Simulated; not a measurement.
Seebeck coefficient (μV/K, mean over directions) of n-type LuAlO3 (Pnma) against carrier density, PBEsol, rigid bands. Computed gap 5.84 eV; densities at which minority carriers matter at this gap, or further valleys turn the trend, are left out. Conductivity mass 0.42 mₑ (harmonic mean over directions), N_c = 6.3e18 cm⁻³ at 300 K.

```csv
electron density,300 K,500 K
1e16 cm⁻³,-772,-840
1e17 cm⁻³,-573,-642
1e18 cm⁻³,-376,-444
3e18 cm⁻³,-284,…
1e19 cm⁻³,…,-251
3e19 cm⁻³,-113,…
1e20 cm⁻³,-56,-97
3e20 cm⁻³,-40,-69
1e21 cm⁻³,-31,-55
```

**Question.** Complete the blanks.

**Answer.** 
- 3e18 cm⁻³, 500 K: -350
- 1e19 cm⁻³, 300 K: -188
- 3e19 cm⁻³, 500 K: -167

Rigid bands with a gap fixed in temperature, one relaxation time for all states, no polarons or phonon drag, and whether or not such doping can be reached. Spin-orbit coupling is left out.

Computed structure with no diffraction record at hand here (it may be known, metastable or hypothetical): LuAlO3 (Pnma).
